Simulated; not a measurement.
**Effect of biaxial strain +0.36 %, plane normal [001], relaxed out of plane on PbTiO3**

Start from PbTiO3 (space group P4mm, No. 99; a = 3.839 Å, c = 4.781 Å). Axes: x, y, z lie along a, b, c of the conventional cell.

Modification: biaxial strain +0.36 %, plane normal [001], relaxed out of plane (Cartesian); in-plane vectors clamped, the third vector and the atoms free.

Level of theory: PBE/PAW, no SOC. Settings: 9×9×7 k-points, 0.05 eV Fermi–Dirac smearing.

The volume per atom stays essentially unchanged (14.09 Å³ against 14.10 Å³) and the space group remains P4mm (No. 99). The shortest interatomic distance hardly moves (3.288 bohr against 3.286 bohr) and the pressure (mean of the normal stresses, compression positive) goes from zero to -0.39 GPa. The band gap stays essentially unchanged (1.97 eV against 1.96 eV) and the gap character remains indirect, X → Z. The smallest direct gap increases by 0.03 eV, from 2.89 eV to 2.92 eV and the width of the top valence band is still 1.37 eV. The valley order (the lowest conduction-band minima on the path, energy above the VBM, named in the base's zone) becomes Z (0, 0, 1/2) 1.96 eV; M (1/2, 1/2, 0) 2.85 eV; X (0, 1/2, 0) 2.92 eV; A (1/2, 1/2, 1/2) 3.01 eV (base: Z (0, 0, 1/2) 1.97 eV; M (1/2, 1/2, 0) 2.82 eV; X (0, 1/2, 0) 2.89 eV; A (1/2, 1/2, 1/2) 2.98 eV) and the out-of-plane strain amounts to -0.71 %. The mean in-plane stress (compression positive) comes out as -0.6 GPa.

Final structure (turned so that z lies along the plane normal):

```
CELL_PARAMETERS angstrom
      3.85288     0.00000     0.00000
      0.00000     3.85288     0.00000
      0.00000     0.00000     4.74766
ATOMIC_POSITIONS crystal
  Ti 0.50000 0.50000 0.48000
  Pb 0.00000 0.00000 0.03933
  O  0.50000 0.50000 0.84624
  O  0.50000 0.00000 0.37021
  O  0.00000 0.50000 0.37021
```

With Pb present, leaving out spin-orbit coupling can change the band edges. Stability against distortions was not tested. All final runs are without spin polarisation.
